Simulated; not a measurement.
Worked example: self-consistent single point of the (101) slab of CoGa (cut from a parent of space group no. 221; 6 atoms in the cell) in the unnamed code

Level of theory: PBE, harder PAW files (source: dft) (plane waves; the unnamed code).

The input file:

Unnamed-code input:
```yaml
# CoGa
crystal:
  lattice:
    - [2.95027200, 0.00000000, 0.00000000]
    - [0.00000000, 4.17231500, 0.00000000]
    - [0.00000000, 0.00000000, 20.07290000]
  atoms:
    - { symbol: Ga, position: [0.50000000, 0.43181800, 0.39854700] }
    - { symbol: Ga, position: [0.50000000, 0.93181800, 0.50000200] }
    - { symbol: Ga, position: [0.50000000, 0.43181800, 0.60145300] }
    - { symbol: Co, position: [0.00000000, 0.93181800, 0.39854700] }
    - { symbol: Co, position: [0.00000000, 0.43181800, 0.50000200] }
    - { symbol: Co, position: [0.00000000, 0.93181800, 0.60145300] }
basis:
  ecutwfc: 1020.0
kpoints:
  mp_grid: { grid: [9, 7, 1] }
hamiltonian:
  xc: pbe
  pseudopotentials: { kind: paw, source: dft }
scf:
  occupations: { method: cold, width: 0.05 }
output:
  forces: true
  eigenvalues: true
  stress: true
```

Log, with long lists cut:

```
WARN the atoms were moved onto the symmetric positions of the space group found under crystal.symmetry.tolerance 1.0e-5 (fractional …
WARN dft: RAYON_NUM_THREADS=1 ignored (pool sized by the plan → 1); use --threads N
Pseudopotentials: kind: paw
Pseudopotential: Ga, paw, valence charge 21
Pseudopotential: Co, paw, valence charge 17
Crystal: 6 atoms, lattice volume = 247.087 Å³
Basis set: ecut = 1020 eV, 18287 PW (Γ), exchange–correlation on 72×100×480 points (8 copies of the dense FFT grid, shifted against one another)
Bands: 69, of which v1, the nominal top of the filled ones, is band 57 counted from 1 (56 counted from 0)
Symmetry: 8 space group operations
Space group: Pmmm (ITA 47), of the structure as read, at distance tolerance 6.3e-5 Å
k-points: 20 of 63
Initial density: superposition of atomic densities (neutral atoms: chi_scale 0, normalization atom)
Initial wavefunctions: pseudopotential atomic-orbital guess
Eigensolver: davidson
Functional: x = pbe(κ = 0.804, μ = 0.2195149727645171), c = pbe(β = 0.06672455060314922)
SCF iter   1: F=—  HF=-40625.379060 eV  |F-HF|=—  |Δ(HF+E_count)|=         —  Δρ=1.11e-1  dr2=4.38e1  ethr=3.10e-3  ⟨swp⟩=8.2  Hψ=6376  notcnv=0  defer=11
all-band conjugate gradients solve this SCF's bands
preconditioner: auto → LDOS
SCF iter   2: F=—  HF=-40621.114424 eV  |F-HF|=—  |Δ(HF+E_count)|=    4.26e0  S|Δr|=    0.00e0  Δρ=7.82e-2  dr2=1.08e1  ethr=3.10e-3  ⟨swp⟩=4.8  Hψ=3073  notcnv=0  defer=108
SCF iter   3: F=—  HF=-40620.027315 eV  |F-HF|=—  |Δ(HF+E_count)|=    1.09e0  S|Δr|=    0.00e0  Δρ=3.28e-2  dr2=1.35e0  ethr=3.10e-3  ⟨swp⟩=3.2  Hψ=2878  notcnv=0  defer=103
SCF iter   4: F=—  HF=-40619.798803 eV  |F-HF|=—  |Δ(HF+E_count)|=   2.29e-1  S|Δr|=    0.00e0  Δρ=1.21e-2  dr2=4.41e-1  ethr=1.19e-3  ⟨swp⟩=2.5  Hψ=2331  notcnv=0  defer=104
SCF iter   5: F=—  HF=-40619.769673 eV  |F-HF|=—  |Δ(HF+E_count)|=   2.91e-2  S|Δr|=    0.00e0  Δρ=3.35e-3  dr2=3.71e-2  ethr=3.87e-4  ⟨swp⟩=2.2  Hψ=1724  notcnv=0  defer=104
SCF iter   6: F=—  HF=-40619.766551 eV  |F-HF|=—  |Δ(HF+E_count)|=   3.12e-3  S|Δr|=    0.00e0  Δρ=1.75e-3  dr2=9.81e-3  ethr=3.25e-5  ⟨swp⟩=2.0  Hψ=1745  notcnv=0  defer=104
SCF iter   7: F=—  HF=-40619.766611 eV  |F-HF|=—  |Δ(HF+E_count)|=   6.03e-5  S|Δr|=    0.00e0  Δρ=5.83e-4  dr2=9.78e-4  ethr=8.60e-6  ⟨swp⟩=1.8  Hψ=1517  notcnv=0  defer=104
SCF iter   8: F=—  HF=-40619.766613 eV  |F-HF|=—  |Δ(HF+E_count)|=   2.17e-6  S|Δr|=    0.00e0  Δρ=2.76e-4  dr2=1.60e-4  ethr=8.58e-7  ⟨swp⟩=2.0  Hψ=1869  notcnv=0  defer=104
SCF iter   9: F=—  HF=-40619.766607 eV  |F-HF|=—  |Δ(HF+E_count)|=   6.09e-6  S|Δr|=    0.00e0  Δρ=5.41e-5  dr2=3.10e-6  ethr=1.40e-7  ⟨swp⟩=2.0  Hψ=1884  notcnv=0  defer=104
SCF iter  10: F=—  HF=-40619.766900 eV  |F-HF|=—  |Δ(HF+E_count)|=   2.93e-4  S|Δr|=    0.00e0  Δρ=3.79e-5  dr2=3.40e-6  ethr=2.72e-9  ⟨swp⟩=2.8  Hψ=2384  notcnv=0  defer=104
SCF iter  11: F=—  HF=-40619.766900 eV  |F-HF|=—  |Δ(HF+E_count)|=   1.36e-7  S|Δr|=    0.00e0  Δρ=1.76e-5  dr2=7.55e-7  ethr=2.72e-9  ⟨swp⟩=1.1  Hψ=1280  notcnv=0  defer=104
SCF iter  12: F=-40619.766900 eV  HF=-40619.766900 eV  |F-HF|=1.47e-8  |Δ(HF+E_count)|=   1.53e-7  S|Δr|=    0.00e0  Δρ=3.81e-6  dr2=2.79e-8  ethr=8.77e-11  ⟨swp⟩=14.2  Hψ=8360  notcnv=0
SCF 1 converged in 12 iterations: F = -40619.766900 eV  dr2 = 2.79e-8
SCF converged after 12 iterations
Stability not checked (fill_not_monotonic)
Free energy (F): -40619.766900 eV
Harris-Foulkes:  -40619.766900 eV  (|F-HF|=1.47e-8)
Internal energy: -40619.769140 eV  (E = F + TS)
E sigma→0 (E₀):  -40619.767647 eV
Entropy (-TS):   0.002240 eV (0.373 meV/atom)
Fermi energy:    1.917535 eV
--- Per-component energies (eV) ---
  E_band       = -4449.266748
  E_kinetic    = 4443.484925
  E_local      = -194014.082012  (includes V_loc(G=0)·N_el)
  E_nonlocal   = 7139.592944
  E_hartree    = 91417.271541
  E_xc         = -996.982579
  E_vxc        = -1292.274606  (∫ρ·V_xc dr)
  E_paw        = -10247.332921  (= ΣΔE_a)
  E_vpaw       = -3560.558338  (= ΣTr[D̂ρ^β])
  E_aug_tail   = 0.000298  (compensation charges beyond the density's cutoff)
  E_ewald      = 61638.278663
  E_smearing   = 0.002240  (= −TS)
  E_closure    = 0.000000  (closes the sum)
  Σ components = -40619.766900   (vs F -40619.766900, Δ=0.00e0)
--- Forces (eV/Å), atoms counted from 1 ---
  atom   1  Ga     0.00000000    -0.00000000    -0.59245484
  atom   2  Ga    -0.00000000     0.00000000     0.00000000
  atom   3  Ga     0.00000000     0.00000000     0.59245484
  atom   4  Co     0.00000000     0.00000000     0.98573554
  atom   5  Co     0.00000000     0.00000000     0.00000000
  atom   6  Co     0.00000000    -0.00000000    -0.98573554
  max |Σ_I F_I| component: 1.11e-16 eV/Å
--- Stress (GPa, compression-positive) ---
       -5.303769       0.000000      -0.000000
        0.000000      -5.243847      -0.000000
       -0.000000      -0.000000      -1.038651
  P = ⅓ Tr σ = -3.8621 GPa (-38.621 kbar)
  The stress holds the Pulay correction. Without it, at fixed plane waves, as pw.x and ABINIT print it: P = -3.8636 GPa
--- Band table (eV; the first three rows and the last of 20) ---
  k-point 0: bands = ["-141.4584", "-141.3125", "-141.3125", "-92.3592", "-92.2500", "-92.2483", "-92.1946", "-92.1879", "-92.1780", "-92.0771", "-92.0767", "-92.0391", "-92.0391", "-92.0046", "-92.0046", "-55.6954", "-55.6845", "-55.6813", [...]
  k-point 1: bands = ["-141.4584", "-141.3125", "-141.3125", "-92.3593", "-92.2501", "-92.2485", "-92.1944", "-92.1879", "-92.1780", "-92.0771", "-92.0767", "-92.0391", "-92.0391", "-92.0044", "-92.0044", "-55.6955", "-55.6843", "-55.6813", [...]
  k-point 2: bands = ["-141.4584", "-141.3125", "-141.3125", "-92.3597", "-92.2503", "-92.2487", "-92.1940", "-92.1879", "-92.1780", "-92.0771", "-92.0767", "-92.0391", "-92.0391", "-92.0042", "-92.0042", "-55.6957", "-55.6839", "-55.6813", [...]
  k-point 19: bands = ["-141.4583", "-141.3124", "-141.3124", "-92.3573", "-92.2477", "-92.2468", "-92.1944", "-92.1890", "-92.1794", "-92.0770", "-92.0770", "-92.0412", "-92.0410", "-92.0044", "-92.0044", "-55.7103", "-55.7069", "-55.7069", [...]
```

The run converged in 12 iterations.

The starting cell has typed, rounded lattice constants, without a prior relaxation at this level. The slab is cut from that crystal, and its faces are unrelaxed. Its lattice was rescaled in the plane by a random factor within 2.5 % of one. Spin polarisation is off.

Cost on one core of a shared machine: roughly 2 min.
